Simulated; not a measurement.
The parent structure is PbTe in the rock salt structure (space group Fm-3m, No. 225; a = 6.4420 Å).

Method: PBEsol, no SOC.

One change was made to it. Results:

The volume per atom decreases by 3.94 Å³, from 33.42 Å³ to 29.47 Å³; the electron mass (principal values) changes from 0.098, 0.098, 0.26 mₑ to 0.093, 0.093, 0.16 mₑ; the band gap falls by 0.33 eV to 0.32 eV; the hole mass (principal values) goes from 0.073, 0.073, 0.38 mₑ to 0.040, 0.040, 0.19 mₑ.

Name the change that was made.
A) P = 1.5 GPa
B) P = 7.5 GPa
C) P = 0.7 GPa

B, P = 7.5 GPa. For comparison, the band gap in the other runs: P = 1.5 GPa gives 0.57 eV; P = 0.7 GPa gives 0.61 eV.

With Pb and Te present, leaving out spin-orbit coupling can shift gaps and masses markedly. Effective masses come from finite differences of ±0.01 Å⁻¹. No symmetry-breaking start was tried, so stability is untested.
